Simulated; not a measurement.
The reference is Ti in the hcp (Mg type) structure (space group P6_3/mmc, No. 194; a = 2.902 Å, c = 4.593 Å; relaxed with 0.1 eV smearing). Axes: x lies along a and z along c of the hexagonal cell.

Calculations: Kohn–Sham DFT with the PBEsol functional, run with PAW and 420 eV plane waves, no spin-orbit coupling.

Strains are applied to the cell and any free atomic positions relax.

One change was made to it. Results:

| quantity | base | after |
|---|---|---|
| energy relative to the base (free energy F) | 0 meV/atom | +2.3 meV/atom |
| shortest interatomic distance | 5.372 bohr | 5.424 bohr |

Problem. Name the change that was made.
A. uniaxial strain ε_zz = −2.50 %
B. uniaxial strain ε_zz = +1.50 %
C. uniaxial strain ε_zz = +2.50 %
D. uniaxial strain ε_zz = −3.00 %

Solution. B, uniaxial strain ε_zz = +1.50 %. For comparison, the energy relative to the base in the other runs: uniaxial strain ε_zz = +2.50 % gives +6.2 meV/atom; uniaxial strain ε_zz = −3.00 % gives +9.8 meV/atom; uniaxial strain ε_zz = −2.50 % gives +6.7 meV/atom.

No phonon test of stability was made. The final runs are not spin-polarised.
